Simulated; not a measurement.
A thermal frame of NiSi2 (fluorite type), cell Si64Ni32, begun in the crystal structure [in the run: it stayed crystalline; mean temperature 624 K (target 640 K); density 4.59 g/cm³, volume +5 % from the start crystal's], from MD with PBE at 640 K. All values below come from r2SCAN (plane waves, PAW).

| Item | Value |
|---|---|
| plane-wave cutoff | 500 eV |
| k-points | one point, (1/4, 1/4, 1/4) |
| Fermi-Dirac width | 0.086 eV |
| spin | not polarised; no spin-orbit coupling |

A check of the k-sampling: on the last frame of the same run a denser mesh moved the PBE forces by 0.038 eV/Å rms, the static pressure by -0.28 GPa and the free energy by -6 meV/atom.

```yaml
crystal:
  lattice:
    - [10.99258, 0.00000, 0.00000]
    - [0.00000, 10.99258, 0.00000]
    - [0.00000, 0.00000, 10.99258]
  atoms:
    - { symbol: Si, position: [0.11243, 0.38024, 0.39238] }
    - { symbol: Si, position: [0.10051, 0.12687, 0.39097] }
    - { symbol: Si, position: [0.09155, 0.11796, 0.14213] }
    - { symbol: Si, position: [0.08702, 0.36538, 0.11827] }
    - { symbol: Si, position: [0.34501, 0.36622, 0.13290] }
    - { symbol: Si, position: [0.34945, 0.11080, 0.12914] }
    - { symbol: Si, position: [0.35728, 0.12555, 0.38057] }
    - { symbol: Si, position: [0.35072, 0.36539, 0.38296] }
    - { symbol: Ni, position: [0.96486, 0.00506, 0.00985] }
    - { symbol: Ni, position: [0.96683, 0.26075, 0.27415] }
    - { symbol: Ni, position: [0.22239, 0.99501, 0.27784] }
    - { symbol: Ni, position: [0.22545, 0.24944, 0.01002] }
    - { symbol: Si, position: [0.09692, 0.37747, 0.88735] }
    - { symbol: Si, position: [0.07664, 0.11977, 0.88492] }
    - { symbol: Si, position: [0.09830, 0.12116, 0.65034] }
    - { symbol: Si, position: [0.08353, 0.38218, 0.64006] }
    - { symbol: Si, position: [0.35323, 0.37080, 0.63987] }
    - { symbol: Si, position: [0.34626, 0.11360, 0.63136] }
    - { symbol: Si, position: [0.34957, 0.11268, 0.88538] }
    - { symbol: Si, position: [0.33890, 0.36585, 0.88357] }
    - { symbol: Ni, position: [0.97705, 0.00068, 0.51633] }
    - { symbol: Ni, position: [0.96347, 0.24312, 0.76291] }
    - { symbol: Ni, position: [0.22853, 0.99339, 0.75911] }
    - { symbol: Ni, position: [0.22321, 0.24899, 0.51328] }
    - { symbol: Si, position: [0.08737, 0.86216, 0.36699] }
    - { symbol: Si, position: [0.09897, 0.61006, 0.39019] }
    - { symbol: Si, position: [0.08669, 0.61835, 0.12533] }
    - { symbol: Si, position: [0.09852, 0.87616, 0.12773] }
    - { symbol: Si, position: [0.33594, 0.88127, 0.14852] }
    - { symbol: Si, position: [0.33118, 0.61640, 0.12993] }
    - { symbol: Si, position: [0.34511, 0.64196, 0.36413] }
    - { symbol: Si, position: [0.33724, 0.87054, 0.40005] }
    - { symbol: Ni, position: [0.95310, 0.49069, 0.00012] }
    - { symbol: Ni, position: [0.97923, 0.73461, 0.25884] }
    - { symbol: Ni, position: [0.21603, 0.49535, 0.24785] }
    - { symbol: Ni, position: [0.20866, 0.75901, 0.00194] }
    - { symbol: Si, position: [0.10139, 0.85896, 0.86777] }
    - { symbol: Si, position: [0.09512, 0.61632, 0.88906] }
    - { symbol: Si, position: [0.08432, 0.61092, 0.62197] }
    - { symbol: Si, position: [0.09250, 0.85275, 0.61739] }
    - { symbol: Si, position: [0.35278, 0.86838, 0.62573] }
    - { symbol: Si, position: [0.33535, 0.61883, 0.62983] }
    - { symbol: Si, position: [0.34447, 0.62960, 0.87645] }
    - { symbol: Si, position: [0.35178, 0.86320, 0.90294] }
    - { symbol: Ni, position: [0.95771, 0.49041, 0.50734] }
    - { symbol: Ni, position: [0.97009, 0.72205, 0.76183] }
    - { symbol: Ni, position: [0.22400, 0.50055, 0.76013] }
    - { symbol: Ni, position: [0.22149, 0.73544, 0.50104] }
    - { symbol: Si, position: [0.61178, 0.38584, 0.38713] }
    - { symbol: Si, position: [0.59219, 0.11431, 0.37799] }
    - { symbol: Si, position: [0.59315, 0.11741, 0.14475] }
    - { symbol: Si, position: [0.59007, 0.37783, 0.13681] }
    - { symbol: Si, position: [0.85626, 0.38066, 0.14265] }
    - { symbol: Si, position: [0.85242, 0.12828, 0.14233] }
    - { symbol: Si, position: [0.85964, 0.12345, 0.38465] }
    - { symbol: Si, position: [0.84965, 0.38079, 0.39173] }
    - { symbol: Ni, position: [0.47465, 0.99590, 0.02151] }
    - { symbol: Ni, position: [0.46460, 0.25525, 0.26173] }
    - { symbol: Ni, position: [0.73552, 0.99738, 0.25234] }
    - { symbol: Ni, position: [0.70833, 0.25949, 0.01230] }
    - { symbol: Si, position: [0.58789, 0.37943, 0.87219] }
    - { symbol: Si, position: [0.57952, 0.12472, 0.89006] }
    - { symbol: Si, position: [0.59199, 0.13354, 0.62172] }
    - { symbol: Si, position: [0.58805, 0.39352, 0.62272] }
    - { symbol: Si, position: [0.83923, 0.36758, 0.63074] }
    - { symbol: Si, position: [0.83738, 0.11934, 0.63170] }
    - { symbol: Si, position: [0.83265, 0.14111, 0.88576] }
    - { symbol: Si, position: [0.83116, 0.38153, 0.88861] }
    - { symbol: Ni, position: [0.46088, 0.99985, 0.50595] }
    - { symbol: Ni, position: [0.45440, 0.23695, 0.75089] }
    - { symbol: Ni, position: [0.71506, 0.01271, 0.74740] }
    - { symbol: Ni, position: [0.71304, 0.24680, 0.50639] }
    - { symbol: Si, position: [0.59824, 0.87315, 0.36765] }
    - { symbol: Si, position: [0.60123, 0.63274, 0.37726] }
    - { symbol: Si, position: [0.59266, 0.63095, 0.11186] }
    - { symbol: Si, position: [0.61077, 0.87338, 0.13493] }
    - { symbol: Si, position: [0.85802, 0.88858, 0.13482] }
    - { symbol: Si, position: [0.82825, 0.63274, 0.14101] }
    - { symbol: Si, position: [0.84440, 0.62489, 0.37414] }
    - { symbol: Si, position: [0.85270, 0.88719, 0.38795] }
    - { symbol: Ni, position: [0.47189, 0.50282, 0.99362] }
    - { symbol: Ni, position: [0.47367, 0.75648, 0.25090] }
    - { symbol: Ni, position: [0.71903, 0.50451, 0.25324] }
    - { symbol: Ni, position: [0.72338, 0.76099, 0.99851] }
    - { symbol: Si, position: [0.59890, 0.88028, 0.88410] }
    - { symbol: Si, position: [0.60160, 0.63391, 0.87282] }
    - { symbol: Si, position: [0.58463, 0.63988, 0.61933] }
    - { symbol: Si, position: [0.59317, 0.88801, 0.64039] }
    - { symbol: Si, position: [0.83831, 0.87998, 0.62945] }
    - { symbol: Si, position: [0.82953, 0.63067, 0.63492] }
    - { symbol: Si, position: [0.83549, 0.62168, 0.87958] }
    - { symbol: Si, position: [0.84735, 0.88029, 0.87235] }
    - { symbol: Ni, position: [0.47622, 0.50564, 0.50152] }
    - { symbol: Ni, position: [0.48088, 0.75545, 0.76548] }
    - { symbol: Ni, position: [0.71046, 0.50462, 0.74187] }
    - { symbol: Ni, position: [0.71483, 0.75633, 0.51597] }
```

Task: Give the forces on atoms 17, 20, 22, 33, 55, 87 (eV/Å), the static pressure (no kinetic part).

Result: 
```json
[
 {"atom": "Si17", "Fx Fy Fz": "-0.820 0.526 -0.770"},
 {"atom": "Si20", "Fx Fy Fz": "0.579 0.306 -0.333"},
 {"atom": "Ni22", "Fx Fy Fz": "-0.006 1.162 -0.398"},
 {"atom": "Ni33", "Fx Fy Fz": "1.170 1.016 0.607"},
 {"atom": "Si55", "Fx Fy Fz": "-0.804 0.364 0.649"},
 {"atom": "Si87", "Fx Fy Fz": "0.168 -0.440 0.911"}
]
```
static pressure (no kinetic part): -5.66 GPa
